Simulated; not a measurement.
# SiC (zinc blende, 3C), cut as cube centred on a tetrahedral void, 142 Si and C atoms under an ending of 72 hydrogen atoms, 1.42 nm across, dimers on {100} faces

All values below come from PBE (plane waves to 420 eV, PAW).

k-points: zone centre alone; occupations: Fermi-Dirac, 0.020 eV; spin polarisation not allowed. No spin-orbit coupling.

 The relaxation kept the symmetry of its start, so a lower minimum of less symmetry isn't excluded.

Levels round the gap, from the highest filled one. The participation number counts the atoms that a level spreads over, the last column its weight on the outer atoms and the ending.

```tsv
level	E (eV)	participation number	weight
filled, level 313	[?]	105	0.57
filled, level 314	-0.42	105	0.57
filled, level 315	-0.10	146	0.66
filled, level 316	-0.10	146	0.66
filled, level 317	-0.08	142	0.66
filled, level 318	-0.08	142	0.66
filled, level 319	-0.08	142	0.66
filled, level 320	0.00	98	0.68
empty, level 321	[?]	152	0.59
empty, level 322	2.80	143	0.46
empty, level 323	2.80	143	0.46
empty, level 324	2.80	143	0.46
empty, level 325	2.88	157	0.59
empty, level 326	2.88	157	0.59
empty, level 327	3.00	186	0.68
empty, level 328	[?]	186	0.68
```

Problem. Fill in the missing entries.

Solution. 
- empty, level 321, E (eV): 2.57
- empty, level 328, E (eV): 3.00
- filled, level 313, E (eV): -0.42
